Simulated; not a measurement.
Starting structure for the (100) surface of fcc Pd, one row in 2 of the top plane missing (bottom of the slab: a bare face, its two planes held).

```
CELL_PARAMETERS angstrom
      2.78861     0.00000     0.00000
      0.00000     5.57722     0.00000
      0.00000     0.00000    26.00000
ATOMIC_POSITIONS crystal
  Pd 0.50000 0.25000 0.31040
  Pd 0.50000 0.75000 0.31040
  Pd 0.00000 0.50000 0.38624
  Pd 0.00000 0.00000 0.38624
  Pd 0.50000 0.75000 0.46208
  Pd 0.50000 0.25000 0.46208
  Pd 0.00000 0.00000 0.53792
  Pd 0.00000 0.50000 0.53792
  Pd 0.50000 0.25000 0.61376
  Pd 0.50000 0.75000 0.61376
  Pd 0.00000 0.00000 0.68960
```

These are PBE (plane waves to 420 eV, PAW) values and carry that method's errors.

Slab: 11 atoms, 9.9 Å thick at the start (thin: gaps and levels are the slab's own); k 13x7x1, smearing 0.1 eV, dipole-corrected; 4 atoms held, the rest relaxed; symmetry of the start imposed; no spin, no spin-orbit, no U. Held atoms (counted from 1): 1, 2, 3, 4.

Q: Which atoms move most when this structure relaxes, how far, and what energy is gained?

A: the energy falls by 0.072 eV. It is one candidate, not shown to be the stable structure of the face. Moves over a fifth of the largest (Å, atoms counted from 1):

```
atom    Δx     Δy     Δz
----  ----  -----  -----
Pd11  0.00   0.00  -0.19
Pd9   0.00   0.05  -0.02
Pd10  0.00  -0.05  -0.02
```

Path of the relaxation:

```
step  E − E_final (eV)  largest force component (eV/Å)
----  ----------------  ------------------------------
1                0.072                           0.689
2                0.008                           0.278
3                0.000                           0.019
4                0.000                           0.019
```
